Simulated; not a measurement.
**V$_{3}$Au in the A15 (Cr3Si type) structure (space group Pm-3n, No. 223; weakly magnetic (sensitive to the mesh))**

Space group Pm-3n (No. 223); a = b = c = 4.8087 Å, α = β = γ = 90.00°

```json
[
 {"atom": "V", "site": "6c", "symmetry": "-4m.2", "x": "0.0000", "y": "0.5000", "z": "0.2500"},
 {"atom": "Au", "site": "2a", "symmetry": "m-3.", "x": "0.0000", "y": "0.0000", "z": "0.0000"}
]
```

Level of theory: PBEsol, no spin-orbit coupling. Γ-centred 10×10×10 mesh, Fermi–Dirac width 0.05 eV.

| Item | Result |
|---|---|
| Volume per atom | 13.90 Å³ |
| Density | 10.45 g/cm³ |
| Band gap | zero |
| Magnetic state | weakly magnetic (sensitive to the mesh) |
| Total energy | -5415.826 eV/atom (σ→0; compares only within this code and set-up) |

Other magnetic orders, which the real material may have, were not ruled out. Whether these cells are dynamically stable was not tested. Seeded moments were not kept for the base.
